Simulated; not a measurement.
```yaml
crystal:
  lattice:
    - [8.35888, 0.00000, 0.00000]
    - [-4.17944, 7.23900, 0.00000]
    - [0.00000, 0.00000, 30.71500]
  atoms:
    - { symbol: S, position: [0.24658, 0.05164, 0.30561] }
    - { symbol: S, position: [0.38428, 0.47731, 0.30588] }
    - { symbol: S, position: [0.52269, 0.90697, 0.30588] }
    - { symbol: S, position: [0.66667, 0.33333, 0.30870] }
    - { symbol: S, position: [0.80506, 0.75342, 0.30561] }
    - { symbol: S, position: [0.94836, 0.19494, 0.30561] }
    - { symbol: S, position: [0.09303, 0.61572, 0.30588] }
    - { symbol: W, position: [0.18723, 0.23842, 0.35555] }
    - { symbol: W, position: [0.33333, 0.66667, 0.35620] }
    - { symbol: W, position: [0.47859, 0.09462, 0.35937] }
    - { symbol: W, position: [0.61603, 0.52141, 0.35937] }
    - { symbol: W, position: [0.76158, 0.94881, 0.35555] }
    - { symbol: W, position: [0.90538, 0.38397, 0.35937] }
    - { symbol: W, position: [0.05119, 0.81277, 0.35555] }
    - { symbol: S, position: [0.23430, 0.05200, 0.40770] }
    - { symbol: S, position: [0.36231, 0.46976, 0.40985] }
    - { symbol: S, position: [0.53024, 0.89255, 0.40985] }
    - { symbol: S, position: [0.66667, 0.33333, 0.41370] }
    - { symbol: S, position: [0.81769, 0.76570, 0.40770] }
    - { symbol: S, position: [0.94800, 0.18231, 0.40770] }
    - { symbol: S, position: [0.10745, 0.63769, 0.40985] }
    - { symbol: Re, position: [0.88183, 0.77819, 0.48453] }
    - { symbol: Re, position: [0.89636, 0.11817, 0.48453] }
    - { symbol: Re, position: [0.88743, 0.44245, 0.48511] }
    - { symbol: Re, position: [0.21336, 0.76775, 0.48471] }
    - { symbol: Re, position: [0.22181, 0.10364, 0.48453] }
    - { symbol: Re, position: [0.23225, 0.44561, 0.48471] }
    - { symbol: Re, position: [0.55439, 0.78664, 0.48471] }
    - { symbol: Re, position: [0.55502, 0.11257, 0.48511] }
    - { symbol: Re, position: [0.55755, 0.44498, 0.48511] }
    - { symbol: Re, position: [0.77806, 0.88939, 0.55273] }
    - { symbol: Re, position: [0.77773, 0.22217, 0.55265] }
    - { symbol: Re, position: [0.77783, 0.55557, 0.55265] }
    - { symbol: Re, position: [0.11061, 0.88867, 0.55273] }
    - { symbol: Re, position: [0.11133, 0.22194, 0.55273] }
    - { symbol: Re, position: [0.11104, 0.55550, 0.55284] }
    - { symbol: Re, position: [0.44446, 0.88896, 0.55284] }
    - { symbol: Re, position: [0.44443, 0.22227, 0.55265] }
    - { symbol: Re, position: [0.44450, 0.55554, 0.55284] }
    - { symbol: Re, position: [0.88889, 0.77778, 0.62823] }
    - { symbol: Re, position: [0.88889, 0.11111, 0.62823] }
    - { symbol: Re, position: [0.88889, 0.44444, 0.62827] }
    - { symbol: Re, position: [0.22222, 0.77778, 0.62822] }
    - { symbol: Re, position: [0.22222, 0.11111, 0.62823] }
    - { symbol: Re, position: [0.22222, 0.44444, 0.62822] }
    - { symbol: Re, position: [0.55556, 0.77778, 0.62822] }
    - { symbol: Re, position: [0.55556, 0.11111, 0.62827] }
    - { symbol: Re, position: [0.55556, 0.44444, 0.62827] }
    - { symbol: Re, position: [0.77778, 0.88889, 0.69594] }
    - { symbol: Re, position: [0.77778, 0.22222, 0.69606] }
    - { symbol: Re, position: [0.77778, 0.55556, 0.69606] }
    - { symbol: Re, position: [0.11111, 0.88889, 0.69594] }
    - { symbol: Re, position: [0.11111, 0.22222, 0.69594] }
    - { symbol: Re, position: [0.11111, 0.55556, 0.69601] }
    - { symbol: Re, position: [0.44444, 0.88889, 0.69601] }
    - { symbol: Re, position: [0.44444, 0.22222, 0.69606] }
    - { symbol: Re, position: [0.44444, 0.55556, 0.69601] }
```

These are PBE+D3(BJ) (plane waves to 420 eV, PAW) values and carry that method's errors. No spin–orbit coupling; with elements this heavy it can move edges by tenths of an eV. Its k-point mesh 5×5×1, Fermi–Dirac width 0.05 eV. A dipole correction is on.

Q: Name the layers and their stacking, and give its binding and band alignment.

A: Re-slab (3×3) on WS2 (√7×√7), started at antiparallel, no shift (WS2 trigonal-prismatic (1H); with S of the lower layer towards Re of the upper; layers strained to one cell); the local minimum reached from a spacing of 2.9 Å, and another start can end elsewhere.
step of the vacuum level across the stack (top less bottom): +0.50 eV
in-plane strain of Re-slab against the same thin slab relaxed alone: +1.9 %
interaction energy of the frozen layers: -120.3 meV/Å²
interaction energy without the D3 term at this geometry: -40.1 meV/Å²
work functions of the lower and upper faces: 4.36 and 4.86 eV
estimate of the barrier from a rigid shift of the sheet's edges: withheld, since binding this strong or this close can mix the sheet's bands with the metal's
work function of the free Re-slab face: 4.99 eV
electron barrier by the Schottky–Mott rule, from the layers frozen as in the stack: 1.26 eV
